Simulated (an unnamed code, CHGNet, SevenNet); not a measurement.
Ladder of methods for the formation enthalpy of AlB2-type ZrB₂

Reference value: -1.114 eV/atom (measured, 298 K, copied from a table, unchecked, not corrected to a static lattice; as tabulated in Wang et al. (2021), doi:10.1038/s41598-021-94550-5).

```json
[
 {"level (code)": "CHGNet 0.3.0", "value (eV/atom)": "-1.015", "difference (eV/atom)": "+0.099"},
 {"level (code)": "CHGNet-r²SCAN", "value (eV/atom)": "-1.048", "difference (eV/atom)": "+0.066"},
 {"level (code)": "SevenNet-l3i5", "value (eV/atom)": "-0.996", "difference (eV/atom)": "+0.118"},
 {"level (code)": "LDA (unnamed code)", "value (eV/atom)": "-1.088", "difference (eV/atom)": "+0.026"},
 {"level (code)": "PBE (unnamed code)", "value (eV/atom)": "-1.019", "difference (eV/atom)": "+0.095"},
 {"level (code)": "PBEsol (unnamed code)", "value (eV/atom)": "-1.083", "difference (eV/atom)": "+0.031"},
 {"level (code)": "PBE-D3(BJ) (unnamed code)", "value (eV/atom)": "-1.096", "difference (eV/atom)": "+0.018"},
 {"level (code)": "PBE-D4 (unnamed code)", "value (eV/atom)": "-1.115", "difference (eV/atom)": "-0.001"},
 {"level (code)": "rVV10 (unnamed code)", "value (eV/atom)": "-0.942", "difference (eV/atom)": "+0.172"},
 {"level (code)": "r²SCAN (unnamed code)", "value (eV/atom)": "-1.068", "difference (eV/atom)": "+0.046"},
 {"level (code)": "HSE06 (unnamed code)", "value (eV/atom)": "-1.117", "difference (eV/atom)": "-0.003"},
 {"level (code)": "PBE0 (unnamed code)", "value (eV/atom)": "-1.118", "difference (eV/atom)": "-0.004"}
]
```

Leaving aside CHGNet 0.3.0 (doubt noted below), CHGNet-r²SCAN (doubt noted below), SevenNet-l3i5 (doubt noted below): Once the reference is moved by up to 0.100 eV/atom (a margin picked here for doubts on the reference and the settings, and for temperature and zero-point motion) and values within 0.010 eV/atom count as equal, the nearest can be PBE-D4 (-0.001 eV/atom), HSE06 (-0.003 eV/atom), PBE0 (-0.004 eV/atom), PBE-D3(BJ) (+0.018 eV/atom), LDA (+0.026 eV/atom), PBEsol (+0.031 eV/atom), r²SCAN (+0.046 eV/atom) or PBE (+0.095 eV/atom). Within 0.3 eV/atom: LDA, PBE, PBEsol, PBE-D3(BJ), PBE-D4, rVV10, r²SCAN, HSE06, PBE0.

The reference isn't brought to a static lattice, while the calculations are for one, so the differences are not the levels' errors alone.  CHGNet 0.3.0, CHGNet-r²SCAN, SevenNet-l3i5, LDA, PBE, PBEsol, PBE-D3(BJ), PBE-D4, rVV10, r²SCAN, HSE06, PBE0: the boron reference is α-B, while thermochemical tables take β-B. HSE06, PBE0: exact exchange on metals is sensitive to the k mesh and can open a false gap. Values are at the level's own relaxed cell; PBE0 at the r²SCAN cell, and HSE06's boron reference is a single-point run, not relaxed under HSE06. The unnamed code's density-functional and Hartree–Fock values are scalar-relativistic unless marked +SOC, with PAW data made under PBE.

Machine-learned potentials (CHGNet 0.3.0, CHGNet-r²SCAN, SevenNet-l3i5) are trained on DFT data: a solid inside that data is no test of them.

Differences are worked out from the printed values.

The unnamed code is an electronic-structure program.
